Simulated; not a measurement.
Unnamed-code run on BaAl2 (R3m, 6 atoms in the cell): self-consistent single point.

Computed with PBEsol, default PAW files made with PBE (plane waves; the unnamed code).

The change in words: lattice scaled by 0.98; kpoints.mp_grid.grid: 7 7 7 → 8 8 8; scf.occupations.width: 0.1 eV → 0.05 eV. Reference geometry:
```xyz
6
Lattice="0.0000 4.2437 4.2437 4.2437 0.0000 4.2437 4.2437 4.2437 0.0000" Properties=species:S:1:pos:R:3 pbc="T T T"
Ba     4.2726     4.2726     4.2726
Ba     6.3656     6.3656     6.3656
Al     1.0609     1.0609     1.0609
Al     1.0609     3.1828     3.1828
Al     3.1828     3.1828     1.0609
Al     3.1828     1.0609     3.1828
```

Reference input (self-consistent single point, DFT, PBEsol, plane waves, default PAW files made with PBE): basis.ecutwfc = 420 eV; kpoints.mp_grid.grid = 7 7 7; hamiltonian.xc = pbesol; hamiltonian.pseudopotentials = {kind: paw} (the program's default PAW files); scf.occupations.method = gaussian; scf.occupations.width = 0.1 eV. This run's input differs from it in these lines:

Unnamed-code input:
```diff
@@ -2,12 +2,12 @@
   lattice:
-    - [0.00000000, 4.24373500, 4.24373500]
-    - [4.24373500, 0.00000000, 4.24373500]
-    - [4.24373500, 4.24373500, 0.00000000]
+    - [0.00000000, 4.15886000, 4.15886000]
+    - [4.15886000, 0.00000000, 4.15886000]
+    - [4.15886000, 4.15886000, 0.00000000]
   atoms:
-    - { symbol: Ba, position_ang: [4.27260089, 4.27260089, 4.27260089] }
-    - { symbol: Ba, position_ang: [6.36560250, 6.36560250, 6.36560250] }
-    - { symbol: Al, position_ang: [1.06093375, 1.06093375, 1.06093375] }
-    - { symbol: Al, position_ang: [1.06093375, 3.18280125, 3.18280125] }
-    - { symbol: Al, position_ang: [3.18280125, 3.18280125, 1.06093375] }
-    - { symbol: Al, position_ang: [3.18280125, 1.06093375, 3.18280125] }
+    - { symbol: Ba, position_ang: [4.18714857, 4.18714857, 4.18714857] }
+    - { symbol: Ba, position_ang: [6.23829000, 6.23829000, 6.23829000] }
+    - { symbol: Al, position_ang: [1.03971500, 1.03971500, 1.03971500] }
+    - { symbol: Al, position_ang: [1.03971500, 3.11914500, 3.11914500] }
+    - { symbol: Al, position_ang: [3.11914500, 3.11914500, 1.03971500] }
+    - { symbol: Al, position_ang: [3.11914500, 1.03971500, 3.11914500] }
 basis:
@@ -15,3 +15,3 @@
 kpoints:
-  mp_grid: { grid: [7, 7, 7] }
+  mp_grid: { grid: [8, 8, 8] }
 hamiltonian:
@@ -20,3 +20,3 @@
 scf:
-  occupations: { method: gaussian, width: 0.1 }
+  occupations: { method: gaussian, width: 0.05 }
 output:
```

Output (repeated stretches shortened):

```
SCF iter   1: F=—  HF=-13824.911510 eV  |F-HF|=—  |Δ(HF+E_count)|=         —  Δρ=2.15e-3  dr2=7.79e-3  ethr=1.77e-3  ⟨swp⟩=11.8  Hψ=10351  notcnv=0
all-band conjugate gradients solve this SCF's bands
preconditioner: auto → Kerker (q_TF=auto, 2.124 Å⁻¹)
SCF iter   2: F=—  HF=-13824.911200 eV  |F-HF|=—  |Δ(HF+E_count)|=   3.10e-4  Δρ=1.40e-3  dr2=3.49e-3  ethr=2.44e-5  ⟨swp⟩=1.1  Hψ=1977  notcnv=0
SCF iter   3: F=—  HF=-13824.910855 eV  |F-HF|=—  |Δ(HF+E_count)|=   3.45e-4  Δρ=1.01e-4  dr2=1.08e-5  ethr=1.09e-5  ⟨swp⟩=2.3  Hψ=1715  notcnv=0
SCF iter   4: F=—  HF=-13824.910870 eV  |F-HF|=—  |Δ(HF+E_count)|=   1.49e-5  Δρ=2.21e-5  dr2=1.33e-6  ethr=3.37e-8  ⟨swp⟩=2.0  Hψ=2373  notcnv=0
iter 5 did not close the SCF: its close was put off for the readings that it lacked (scf_convergence_deferred on its scf_iter line)
SCF iter   5: F=-13824.910870 eV  HF=-13824.910870 eV  |F-HF|=6.12e-9  |Δ(HF+E_count)|=   2.18e-7  Δρ=6.58e-6  dr2=5.95e-8  ethr=4.15e-9  ⟨swp⟩=2.1  Hψ=1796  notcnv=0
SCF iter   6: F=-13824.910870 eV  HF=-13824.910870 eV  |F-HF|=1.18e-10  |Δ(HF+E_count)|=   6.16e-9  Δρ=1.00e-6  dr2=1.45e-9  ethr=1.86e-10  ⟨swp⟩=6.2  Hψ=7094  notcnv=0
SCF 1 converged in 6 iterations: F = -13824.910870 eV  dr2 = 1.45e-9
Free energy (F): -13824.910870 eV
Internal energy: -13824.905637 eV  (E = F + TS)
E sigma→0 (E₀):  -13824.908254 eV
Entropy (-TS):   -0.005233 eV (-0.872 meV/atom)
Fermi energy:    8.660443 eV
--- Forces (eV/Å), atoms counted from 1 ---
  atom   1  Ba    -0.12906867    -0.12906867    -0.12906867
  atom   2  Ba     0.00693702     0.00693702     0.00693702
  atom   3  Al     0.00838916     0.00838916     0.00838916
  atom   4  Al     0.05181421     0.03096354     0.03096354
  atom   5  Al     0.03096354     0.03096354     0.05181421
  atom   6  Al     0.03096354     0.05181421     0.03096354
--- Stress (GPa, compression-positive) ---
        1.315410      -0.094072      -0.094072
       -0.094072       1.315410      -0.094072
       -0.094072      -0.094072       1.315410
  P = ⅓ Tr σ = 1.3154 GPa (13.154 kbar)
  The stress holds the Pulay correction. Without it, at fixed plane waves, as pw.x and ABINIT print it: P = 1.2911 GPa
```

The run converged in 6 iterations. Against the reference run the free energy rises by 4.5 meV/atom, the pressure goes from -1.50 to 1.32 GPa and the largest force goes from 0.203 to 0.224 eV/Å. The k-mesh and smearing changed along with the lattice, and in this metal they can shift the free energy by as much as the compression does, so its rise isn't the energy of compression alone.

The starting cell comes from a database of computed structures (which also holds hypothetical and non-ambient phases and stackings), without a prior relaxation at this level. Its lattice was rescaled by up to half a per cent. One atom was moved a little off its site on purpose. For this run, on top of that: lattice scaled by 0.98. The unnamed code's pressure includes its estimate of the finite-basis (Pulay) stress.
